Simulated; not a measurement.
Structures of equal composition on the (111) surface of silicon (Si plane on top): 2x2 Si adatom at H3; 2x2 Si adatom at T1; 2x2 Si adatom at T4. The slabs share one bottom face, and each structure is named by its start. These are constructed structures in small cells; real faces may alloy, dewet or reconstruct in larger ones, and not all known structures of the face are among them. Slabs of about 13 Å, Fermi-Dirac smearing of 0.025 eV. Bottom of the slabs: H caps. Relaxed from the named starts with such symmetry as they have, on meshes of like density; energies extrapolated to zero smearing; spin only where a row says so; no spin-orbit coupling, no U. Brackets mark spin-polarised runs, whose order is one that fits the cell. Where a second, spin-polarised start was run, the lower counts.

These are r2SCAN, at the PBE geometry (plane waves to 500 eV, PAW) values and carry that method's errors.

Task: Rank these by energy per 1x1 cell (lowest first), as r2SCAN, at the PBE geometry gives it.

Result: 2x2 Si adatom at T4 (0.000 eV), 2x2 Si adatom at H3 (0.107 eV, a narrow gap of 0.07 eV by band count), 2x2 Si adatom at T1 (0.690 eV, a narrow gap of 0.16 eV by band count)
